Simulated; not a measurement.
Band offsets of GaAs less GaP at a (0001) junction, both in the wurtzite type (GaP and GaAs held in this type, which need not be the stable form) on the lattice of GaP strained by -3 %, plain interfaces, from a 6/6 superlattice relaxed at PBE. Every level ran on that geometry; hybrids on coarser meshes.

Levels used, each named beside its values: PBE (plane waves to 420 eV, PAW); HSE06 (plane waves to 420 eV, PAW); HSE06 with spin-orbit coupling (plane waves to 420 eV, PAW). Geometries and values that name no level are of the first. Values not marked SOC have no spin–orbit coupling; PBE gaps are too small against experiment. Its k-point mesh 12×12×1, Fermi–Dirac width 0.01 eV. HSE06 ran on meshes of its own (6×6×3, 6×6×1); its edges and gaps are taken over the mesh and over extra points off it, mostly where PBE has its edges.

```json
[
 {"level": "HSE06", "valence offset (eV)": "+0.87", "conduction offset (eV)": "-0.27", "alignment": "–"},
 {"level": "HSE06+SOC", "valence offset (eV)": "+0.97", "conduction offset (eV)": "-0.27", "alignment": "type I"}
]
```
